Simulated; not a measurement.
For cubic perovskite CsPbF3, PBEsol (plane waves, PAW) gives:

| Item | Result |
|---|---|
| lattice parameter a | 4.815 Å |
| bulk modulus B0 | 44.5 GPa |
| cohesive energy | 4.13 eV/atom |
| band gap | 2.62 eV |

### Question
What does PBE0 (plane waves, PAW) give for the same quantities?

### Answer

- lattice constant a: 4.865 Å (grows by 1.0 %)
- bulk modulus: 41.9 GPa (drops by 5.8 %)
- cohesive energy: 3.72 eV/atom (shrinks by 0.41 eV/atom)
- band gap: 4.60 eV (increases by 1.98 eV)

Changes are worked out from the printed values.

Unless a cell is named, each level is at its own relaxed cell (PBEsol 22.32, PBE0 23.03 Å³/atom).

Levels without +SOC leave out spin–orbit coupling, which shifts energies and cells of such heavy elements.

Levels without +SOC have no spin–orbit coupling; where heavier elements are present it shifts gaps, mostly down, and can invert bands. Density-functional gaps are differences of (generalised) Kohn–Sham levels.

Caveats: the relaxation could not lower the start's symmetry, so the cell can be a saddle point above a distorted one (PBEsol, PBE0). The program's density-functional and Hartree–Fock values are scalar-relativistic unless marked +SOC, with PAW data made under PBE.
